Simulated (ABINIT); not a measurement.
# Short convergence ladders for CsICl2 (R-3m, 4 atoms in the cell)

```yaml
crystal:
  lattice:
    - [3.19964, 1.84732, 4.16659]
    - [-3.19964, 1.84732, 4.16659]
    - [0.00000, -3.69463, 4.16659]
  atoms:
    - { symbol: Cs, position: [0.00000, 0.00000, 0.00000] }
    - { symbol: I, position: [0.50000, 0.50000, 0.50000] }
    - { symbol: Cl, position: [0.70555, 0.70555, 0.70555] }
    - { symbol: Cl, position: [0.29445, 0.29445, 0.29445] }
```

Base method: LDA (PW92), PAW (JTH v2.0 LDA PAW) (plane waves; ABINIT).

Base settings: pseudos = [Cs.LDA_PW-JTH.xml, I.LDA_PW-JTH.xml, Cl.LDA_PW-JTH.xml]; ecut = 26 Ha; pawecutdg = 52 Ha; pawxcdev = 0; ixc = 7; occopt = 1; ngkpt = 2 2 2; nshiftk = 1; shiftk = 0 0 0; potentials = JTH v2.0 LDA PAW.

The count of work is k-points × plane waves × bands × iterations; it is no time. Core times come from one kind of shared machine, to one figure; runs under 30 s give none.

**The force threshold of a relaxation**

On CsICl2 (R3m, 4 atoms in the cell): one atom moved by 0.15 angstrom.

In this ladder: ionmov = 2; ntime = 40.

The mesh stays at the base's, so the ladder's end is converged at best in this setting alone.

Only quantities that move along the ladder and can be compared are tabulated; the gap is left out on so coarse a mesh.

| tolmxf | free energy less the last step's (meV/atom) | largest force left (eV/Å) | relaxation steps | core time / last (rough) |
|---|---|---|---|---|
| 0.00389 Ha/bohr | 1.70 | 0.1723 | 1 | – |
| 0.00194 Ha/bohr | 0.76 | 0.0332 | 3 | 0.2 |
| 0.000972 Ha/bohr | 0.76 | 0.0332 | 3 | 0.2 |
| 0.000583 Ha/bohr | 0.71 | 0.0293 | 6 | 0.4 |
| 0.000389 Ha/bohr | 0.01 | 0.0145 | 14 | 0.5 |
| 0.000194 Ha/bohr | 0.00 | 0.0011 | 15 | 0.8 |
| 9.72e-05 Ha/bohr | 0.00 | 0.0011 | 15 | 0.7 |
| 3.89e-05 Ha/bohr | 0.00 | 0.0011 | 15 | 0.7 |
| 1.94e-05 Ha/bohr | 0.00 | 0.0008 | 16 | 1 |

Coarsest tolmxf that holds the largest force left within 0.005 eV/Å of the last step, with all finer ones: 0.000194 Ha/bohr; the step before is off by 0.014 eV/Å.

Coarsest tolmxf that holds the free energy within 0.2 meV/atom of the last step, with all finer ones: 0.000389 Ha/bohr; the step before is off by 0.71 meV/atom.

Two neighbours can agree and both be off: 0.00194 Ha/bohr and 0.000972 Ha/bohr differ by 0.00 meV/atom in the free energy, yet lie about 0.76 meV/atom from the last step.

**The size of a vacancy's supercell**

On CsICl₂ (R-3m, 4 atoms in the cell), and larger cells.

In this ladder: occopt = 3; tsmear = 0.05 eV.

Steps: 1 x 1 x 1 supercell, one Cl atom taken out, nothing relaxed; 2 x 2 x 1 supercell, one Cl atom taken out, nothing relaxed; and so on, with the mesh thinned in proportion (2 2 2, 1 1 2, 1 1 1). The neutral cells with a vacancy hold an odd number of electrons, yet were run without spin polarisation. The last step, at 32 atoms, is a reference for this ladder only and isn't shown to be converged.

Only quantities that move along the ladder and can be compared are tabulated.

| atoms | energy of the cell with the vacancy less the whole one (holds the removed atom on the program's zero: only its change counts) (eV) | count of work / last |
|---|---|---|
| 4 | 414.622 | 0.072 |
| 16 | 414.669 | 0.48 |
| 32 | 414.685 | 1.0 |

Smallest size that holds the energy of the cell with the vacancy less the whole one (holds the removed atom on the program's zero: only its change counts) within 0.05 eV of the last step, with all finer ones: 16; the step before is off by 0.063 eV.

On the base run: the starting cell comes from a database of computed structures (which also holds hypothetical and non-ambient phases and stackings), without a prior relaxation at this level. Its lattice was rescaled by up to half a per cent.

Left out of this page: 1 run of the series failed or unconverged.
